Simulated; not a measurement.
**A computed series for Sc: response to strain**

Base system: Sc in the hcp (Mg type) structure (space group P6_3/mmc, No. 194; a = 3.275 Å, c = 5.105 Å; relaxed with 0.1 eV smearing). Axes: x lies along a and z along c of the hexagonal cell.

Strains are applied to the cell and any free atomic positions relax.

Calculations: PBEsol, no spin-orbit coupling.

Candidates:
(a) uniaxial strain ε_zz = −1.00 %
(b) uniaxial strain ε_zz = −1.50 %
(c) uniaxial strain ε_zz = −3.00 %
(d) uniaxial strain ε_zz = +2.50 %

Notes on the quantities. energy relative to the base: free energy F, including the electronic entropy term at 0.1 eV Fermi-Dirac smearing.

Problem. Order them by energy relative to the base, highest first.

Solution. (c) uniaxial strain ε_zz = −3.00 % (+7.2 meV/atom), (d) uniaxial strain ε_zz = +2.50 % (+4.6 meV/atom), (b) uniaxial strain ε_zz = −1.50 % (+1.8 meV/atom), (a) uniaxial strain ε_zz = −1.00 % (+0.8 meV/atom)

The order of (c) and (d) depends on the smearing: with the energies extrapolated to zero smearing, (d) lies slightly above (c). Stability against distortions was not tested. All final runs are without spin polarisation.
